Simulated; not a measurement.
Related cells compared by their work function (top / bottom face where they differ).

Cell A: a slab of Y (hcp, P6₃/mmc) cut along (0001), 40 atoms, hexagonal cell of 10.96 Å (104.0 Å²), symmetry P3 within 0.02 Å, 11.4 Å thick under 15 Å of vacuum, in-plane vectors held at the crystal's; planes from bottom to top: Y9 × 4 | CH3; added, foreign or displaced atoms, above the top plane: CH3 bound through C to 1 Y at 2.38 Å; spin state with PBE: run without spin, k-point mesh 4×4×1.
```
CELL_PARAMETERS angstrom
     10.95762     0.00000     0.00000
      5.47881     9.48958     0.00000
      0.00000     0.00000    26.71790
ATOMIC_POSITIONS crystal
  Y  0.88878 0.22244 0.29485
  Y  0.22226 0.22228 0.29514
  Y  0.55546 0.22226 0.29514
  Y  0.88883 0.55558 0.29491
  Y  0.22228 0.55546 0.29514
  Y  0.55558 0.55560 0.29491
  Y  0.88878 0.88878 0.29485
  Y  0.22244 0.88878 0.29485
  Y  0.55560 0.88883 0.29491
  Y  0.00000 0.00000 0.39843
  Y  0.33319 0.00047 0.39862
  Y  0.66638 0.00044 0.39863
  Y  0.00044 0.33317 0.39863
  Y  0.33333 0.33333 0.39919
  Y  0.66634 0.33319 0.39862
  Y  0.00047 0.66634 0.39862
  Y  0.33317 0.66638 0.39863
  Y  0.66667 0.66667 0.39892
  Y  0.88816 0.22357 0.50600
  Y  0.22132 0.22136 0.50785
  Y  0.55732 0.22132 0.50785
  Y  0.88974 0.55516 0.50697
  Y  0.22136 0.55732 0.50785
  Y  0.55516 0.55510 0.50697
  Y  0.88827 0.88816 0.50600
  Y  0.22357 0.88827 0.50600
  Y  0.55510 0.88974 0.50697
  Y  0.00000 0.00000 0.60949
  Y  0.33292 0.99609 0.60984
  Y  0.67142 0.99560 0.60981
  Y  0.99560 0.33298 0.60981
  Y  0.33333 0.33333 0.61774
  Y  0.67099 0.33292 0.60984
  Y  0.99609 0.67099 0.60984
  Y  0.33298 0.67142 0.60981
  Y  0.66667 0.66667 0.61119
  C  0.33333 0.33333 0.70686
  H  0.42564 0.33510 0.72276
  H  0.23927 0.42564 0.72276
  H  0.33510 0.23927 0.72276
```

Cell B: a slab of Y (hcp, P6₃/mmc) cut along (0001), 40 atoms, hexagonal cell of 10.96 Å (104.0 Å²), symmetry P3m1 within 0.02 Å, 10.7 Å thick under 16 Å of vacuum, in-plane vectors held at the crystal's; planes from bottom to top: Y9 × 4 | C | H3; added, foreign or displaced atoms, above the top plane: CH3 bound through C to 3 Y at 2.65 Å; spin state with PBE: run without spin, k-point mesh 4×4×1.
```yaml
crystal:
  lattice:
    - [10.95762, 0.00000, 0.00000]
    - [5.47881, 9.48958, 0.00000]
    - [0.00000, 0.00000, 26.28227]
  atoms:
    - { symbol: Y, position: [0.88908, 0.22213, 0.30098] }
    - { symbol: Y, position: [0.22213, 0.22212, 0.30098] }
    - { symbol: Y, position: [0.55561, 0.22213, 0.30112] }
    - { symbol: Y, position: [0.88899, 0.55535, 0.30109] }
    - { symbol: Y, position: [0.22213, 0.55560, 0.30112] }
    - { symbol: Y, position: [0.55560, 0.55561, 0.30112] }
    - { symbol: Y, position: [0.88899, 0.88899, 0.30109] }
    - { symbol: Y, position: [0.22212, 0.88908, 0.30098] }
    - { symbol: Y, position: [0.55535, 0.88899, 0.30109] }
    - { symbol: Y, position: [0.00021, 0.00021, 0.40658] }
    - { symbol: Y, position: [0.33292, 0.00021, 0.40658] }
    - { symbol: Y, position: [0.66638, 0.00057, 0.40649] }
    - { symbol: Y, position: [0.00021, 0.33292, 0.40658] }
    - { symbol: Y, position: [0.33330, 0.33330, 0.40642] }
    - { symbol: Y, position: [0.66673, 0.33330, 0.40642] }
    - { symbol: Y, position: [0.00057, 0.66638, 0.40649] }
    - { symbol: Y, position: [0.33330, 0.66673, 0.40642] }
    - { symbol: Y, position: [0.66638, 0.66638, 0.40649] }
    - { symbol: Y, position: [0.88847, 0.22243, 0.51691] }
    - { symbol: Y, position: [0.22243, 0.22243, 0.51691] }
    - { symbol: Y, position: [0.55476, 0.22383, 0.51729] }
    - { symbol: Y, position: [0.88936, 0.55463, 0.51554] }
    - { symbol: Y, position: [0.22383, 0.55475, 0.51729] }
    - { symbol: Y, position: [0.55475, 0.55476, 0.51729] }
    - { symbol: Y, position: [0.88934, 0.88936, 0.51554] }
    - { symbol: Y, position: [0.22243, 0.88847, 0.51691] }
    - { symbol: Y, position: [0.55463, 0.88934, 0.51554] }
    - { symbol: Y, position: [0.99940, 0.99938, 0.62255] }
    - { symbol: Y, position: [0.33455, 0.99940, 0.62255] }
    - { symbol: Y, position: [0.66809, 0.99713, 0.61947] }
    - { symbol: Y, position: [0.99938, 0.33455, 0.62255] }
    - { symbol: Y, position: [0.33740, 0.33741, 0.62479] }
    - { symbol: Y, position: [0.65853, 0.33740, 0.62479] }
    - { symbol: Y, position: [0.99713, 0.66811, 0.61947] }
    - { symbol: Y, position: [0.33741, 0.65853, 0.62479] }
    - { symbol: Y, position: [0.66811, 0.66809, 0.61947] }
    - { symbol: C, position: [0.44444, 0.44444, 0.68971] }
    - { symbol: H, position: [0.49844, 0.49716, 0.70737] }
    - { symbol: H, position: [0.33773, 0.49844, 0.70737] }
    - { symbol: H, position: [0.49716, 0.33773, 0.70737] }
```

Plane-wave PAW calculations with the program, its PAW set soft_1, cutoff 420 eV, 500 eV for r2SCAN. The structures are at rest with PBE, within the held lattices; other levels are single points on them. Neutral cells; Fermi-Dirac smearing of at most 0.10 eV in the solids, energies taken to zero width. The lattices are those relaxed with PBE, so at other levels the solids can be strained, which adds to the spread. Larger cells are relaxed from a start prepared with the learned potential CHGNet, on a coarser mesh till forces fall under 0.03 eV/Å, which some starts already meet. The structures are the rest points that the relaxations reached, not proven lowest. Values are for these cell sizes. The runs are scalar-relativistic, without spin-orbit coupling. A dispersion term ran beside these levels; it doesn't touch the electrons. Vacuum level less Fermi level; the slabs are metallic.

Task: What does PBE give for the work function (top / bottom face where they differ) of each cell (eV)?

Result: 
```csv
cell,PBE
A,3.56 / 3.35
B,3.18 / 3.35
```

With PBE the top face's value of A exceeds that of B by 0.38 eV.

Task: How do the other levels compare?

Result: 
| system | r2SCAN |
|---|---|
| A | 3.58 / 3.39 |
| B | 3.20 / 3.39 |

With r2SCAN the top face's value of A exceeds that of B by 0.38 eV.
